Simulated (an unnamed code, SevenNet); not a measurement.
**YOF (P4/nmm, No. 129, 6 atoms in the cell; start mp-10219): properties by level of theory**

```json
[
 {"level (code)": "SevenNet-0", "equilibrium lattice constant a (Å)": "3.875", "lattice parameter c (Å)": "5.517"},
 {"level (code)": "LDA (unnamed code)", "equilibrium lattice constant a (Å)": "(withheld)", "lattice parameter c (Å)": "(withheld)"},
 {"level (code)": "PBE (unnamed code)", "equilibrium lattice constant a (Å)": "3.860", "lattice parameter c (Å)": "5.500"}
]
```

Some entries are withheld; supply them.


- LDA (unnamed code), equilibrium lattice constant a (Å): 3.771
- LDA (unnamed code), lattice parameter c (Å): 5.355

Caveats: the relaxation could not lower the start's symmetry, so the cell can be a saddle point above a distorted one (SevenNet-0, PBE). The unnamed code's density-functional and Hartree–Fock values are scalar-relativistic unless marked +SOC, with PAW data made under PBE.

The computed numbers hold no vibrational or temperature effects.

A start named mp-… is a Materials Project structure, which need not be a measured phase.
